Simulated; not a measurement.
A structure of fcc Pb (1 1 0) on tetragonal HfO2 (1 0 0) (film strained to the substrate, started from cuts of the bulks and a machine-learned relaxation; slabs Hf8O16 and Pb6, which can lie off the formulas) off equilibrium:

```yaml
crystal:
  lattice:
    - [5.26406, 0.00000, 0.31816]
    - [0.00000, 3.60437, 0.00313]
    - [3.37923, -1.17840, 27.63595]
  atoms:
    - { symbol: Hf, position: [0.34519, 0.52141, 0.06165] }
    - { symbol: Hf, position: [0.81778, 0.03472, 0.10300] }
    - { symbol: O, position: [0.14572, 0.01687, 0.04731] }
    - { symbol: O, position: [0.60475, 0.01779, 0.04996] }
    - { symbol: O, position: [0.01719, 0.53745, 0.11154] }
    - { symbol: O, position: [0.53037, 0.53994, 0.11912] }
    - { symbol: Hf, position: [0.39564, 0.56467, 0.19602] }
    - { symbol: Hf, position: [0.87094, 0.07915, 0.24098] }
    - { symbol: O, position: [0.21328, 0.06219, 0.18819] }
    - { symbol: O, position: [0.69677, 0.05962, 0.18063] }
    - { symbol: O, position: [0.05586, 0.58149, 0.24845] }
    - { symbol: O, position: [0.57518, 0.58313, 0.25460] }
    - { symbol: Hf, position: [0.42805, 0.60816, 0.33115] }
    - { symbol: Hf, position: [0.90338, 0.12261, 0.37612] }
    - { symbol: O, position: [0.24292, 0.10583, 0.32380] }
    - { symbol: O, position: [0.72342, 0.10314, 0.31764] }
    - { symbol: O, position: [0.08570, 0.62513, 0.38411] }
    - { symbol: O, position: [0.60209, 0.62678, 0.39156] }
    - { symbol: Hf, position: [0.48043, 0.65137, 0.46902] }
    - { symbol: Hf, position: [0.95182, 0.16482, 0.51052] }
    - { symbol: O, position: [0.28048, 0.14876, 0.46079] }
    - { symbol: O, position: [0.76735, 0.14633, 0.45301] }
    - { symbol: O, position: [0.15185, 0.66909, 0.52478] }
    - { symbol: O, position: [0.69308, 0.66794, 0.52218] }
    - { symbol: Pb, position: [0.77231, 0.41688, 0.67855] }
    - { symbol: Pb, position: [0.29925, 0.91783, 0.64631] }
    - { symbol: Pb, position: [0.72974, 0.43277, 0.80672] }
    - { symbol: Pb, position: [0.26042, 0.91581, 0.76277] }
    - { symbol: Pb, position: [0.73733, 0.47422, 0.92487] }
    - { symbol: Pb, position: [0.26321, 0.96260, 0.89019] }
```

These are PBE (plane waves to 420 eV, PAW) values and carry that method's errors. Spin–orbit coupling is left out; the runs are not spin-polarised. Its k-point mesh 6×9×1, Fermi–Dirac width 0.05 eV.

### Question
What forces act on the atoms (eV/Å, in the order given), and what is the pressure?

### Answer
```json
[
 {"atom": "Hf1", "Fx": "0.017", "Fy": "0.002", "Fz": "-0.231"},
 {"atom": "Hf2", "Fx": "0.152", "Fy": "0.001", "Fz": "-0.550"},
 {"atom": "O3", "Fx": "-0.151", "Fy": "0.000", "Fz": "-0.057"},
 {"atom": "O4", "Fx": "0.093", "Fy": "0.000", "Fz": "-0.162"},
 {"atom": "O5", "Fx": "-0.043", "Fy": "0.000", "Fz": "0.232"},
 {"atom": "O6", "Fx": "0.110", "Fy": "0.000", "Fz": "0.238"},
 {"atom": "Hf7", "Fx": "-0.060", "Fy": "0.000", "Fz": "-0.499"},
 {"atom": "Hf8", "Fx": "0.109", "Fy": "-0.001", "Fz": "-0.382"},
 {"atom": "O9", "Fx": "-0.271", "Fy": "-0.001", "Fz": "0.112"},
 {"atom": "O10", "Fx": "-0.019", "Fy": "-0.002", "Fz": "0.623"},
 {"atom": "O11", "Fx": "0.112", "Fy": "0.000", "Fz": "0.218"},
 {"atom": "O12", "Fx": "0.039", "Fy": "0.002", "Fz": "0.031"},
 {"atom": "Hf13", "Fx": "-0.109", "Fy": "-0.001", "Fz": "0.301"},
 {"atom": "Hf14", "Fx": "0.067", "Fy": "-0.002", "Fz": "0.408"},
 {"atom": "O15", "Fx": "-0.123", "Fy": "-0.004", "Fz": "-0.199"},
 {"atom": "O16", "Fx": "-0.026", "Fy": "0.003", "Fz": "0.020"},
 {"atom": "O17", "Fx": "0.252", "Fy": "-0.003", "Fz": "-0.097"},
 {"atom": "O18", "Fx": "0.021", "Fy": "-0.002", "Fz": "-0.565"},
 {"atom": "Hf19", "Fx": "-0.146", "Fy": "-0.004", "Fz": "0.492"},
 {"atom": "Hf20", "Fx": "-0.008", "Fy": "-0.008", "Fz": "0.123"},
 {"atom": "O21", "Fx": "0.013", "Fy": "0.003", "Fz": "-0.225"},
 {"atom": "O22", "Fx": "-0.088", "Fy": "0.002", "Fz": "-0.158"},
 {"atom": "O23", "Fx": "0.148", "Fy": "0.021", "Fz": "0.138"},
 {"atom": "O24", "Fx": "-0.099", "Fy": "0.022", "Fz": "0.189"},
 {"atom": "Pb25", "Fx": "-0.078", "Fy": "0.037", "Fz": "0.263"},
 {"atom": "Pb26", "Fx": "0.108", "Fy": "-0.080", "Fz": "-0.417"},
 {"atom": "Pb27", "Fx": "-0.083", "Fy": "-0.007", "Fz": "-0.054"},
 {"atom": "Pb28", "Fx": "0.124", "Fy": "0.013", "Fz": "0.208"},
 {"atom": "Pb29", "Fx": "-0.150", "Fy": "0.002", "Fz": "0.206"},
 {"atom": "Pb30", "Fx": "0.086", "Fy": "0.008", "Fz": "-0.203"}
]
```

Pressure: 0.39 GPa.
